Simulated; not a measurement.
Take a hypothetical crystal of B (space group Cmce, No. 64; a = 2.9379 Å, b = 5.3244 Å, c = 3.2639 Å) as the base. Axes: x, y, z lie along a, b, c of the conventional cell.

Method: PBE (PAW, spin-orbit coupling left out).

One change was made to it. Results:

```csv
quantity,base,after
energy relative to the base (free energy F),0 meV/atom,+2.0 meV/atom
pressure,0.0 GPa,-3.4 GPa
largest internal atomic displacement,–,0.001 Å
space group,Cmce (No. 64),Cmce (No. 64)
```

What was done to the base?
A) uniaxial strain ε_xx = +1.34 %
B) isotropic strain +4.48 %
C) isotropic strain −2.16 %
D) strain tensor (xx, yy, zz, yz, xz, xy) = (+1.41, +1.71, +0.23, +1.15, −2.08, +0.21) %

A, uniaxial strain ε_xx = +1.34 %. For comparison, the energy relative to the base in the other runs: isotropic strain +4.48 % gives +84 meV/atom; isotropic strain −2.16 % gives +23 meV/atom; strain tensor (xx, yy, zz, yz, xz, xy) = (+1.41, +1.71, +0.23, +1.15, −2.08, +0.21) % gives +21 meV/atom.

For a metal this mesh is rough: anisotropic stresses are uncertain by several tenths of a GPa, and small strain energies follow. Relaxations can't break the symmetry they start with, and stability was not tested. Boron's known phases at ambient pressure are built of B₁₂ icosahedra, unlike this cell.
